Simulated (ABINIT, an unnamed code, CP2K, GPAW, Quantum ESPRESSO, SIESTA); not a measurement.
**One structure in several programs: NbC (Fm-3m, 2 atoms in the cell)**

Self-consistent single point, at a second geometry (lattice scaled by 0.98). First geometry:

```xyz
2
Lattice="0.0000 2.2263 2.2263 2.2263 0.0000 2.2263 2.2263 2.2263 0.0000" Properties=species:S:1:pos:R:3 pbc="T T T"
Nb     0.0000     0.0000     0.0000
C      2.2263     2.2263     2.2263
```

Shared settings, as the unnamed code writes them: kpoints.mp_grid.grid = 10 10 10; scf.occupations.method = gaussian; scf.occupations.width = 0.1 eV. Potentials and cutoffs stand in the table.

| code | model | ΔF from the first geometry (meV/atom) | pressure (GPa) | cutoff |
|---|---|---|---|---|
| GPAW | PBE, GPAW PAW datasets PBE (gpaw-data 1.0.1) | 64.3 | – | 950 eV |
| ABINIT | PBE, PAW (JTH v2.0 PBE PAW) | 69.6 | 28.47 | 571 eV |
| unnamed code | PBE, default PAW files | 70.7 | 29.04 | 420 eV |
| SIESTA | GGA PBE, numerical atomic orbitals DZP, PseudoDojo PBE standard norm-conserving potentials (rewritten from UPF to PSML) | 80.4 | 32.17 | grid 350 Ry |
| CP2K | PBE, GPW, DZVP-MOLOPT-PBE-GTH basis, GTH-PBE potentials (POTENTIAL_UZH) | 84.1 | 33.05 | grid 500 Ry |
| Quantum ESPRESSO | PBE, GBRV 1.5 ultrasoft (PBE) pseudopotentials | 69.0 | 28.58 | 40 Ry |

A dash marks a value that a program does not give, or that is left out as unsure.

On the unnamed code's run: spin polarisation is off.

The spread over the programs that give each value: ΔF from the first geometry within 19.8 meV/atom; pressure within 4.58 GPa.

SIESTA and CP2K use small atom-centred bases, whose incompleteness enters pressures, forces and empty levels differently from a plane-wave cutoff. The unnamed code's pressure is given at a fixed set of plane waves, as the other plane-wave codes print theirs; with its correction for the finite basis it is 29.32 GPa (the shift of 0.27 GPa shows how far the cutoff is from converged). The pressure of GPAW is left out: its cutoff lies under the one at which its stress was checked. In the pressure, SIESTA (by 3.59) and CP2K (by 4.47) lie more than 1 GPa from the median of the plane-wave programs.

The starting cell comes from a database of computed structures (which also holds hypothetical and non-ambient phases and stackings), without a prior relaxation at this level. Its lattice was rescaled by a random factor within 2.5 % of one. For this run, on top of that: lattice scaled by 0.98.

Left out of this page: Elk and FLEUR (not drawn, or without a comparable value).

Keys are those of the unnamed code.
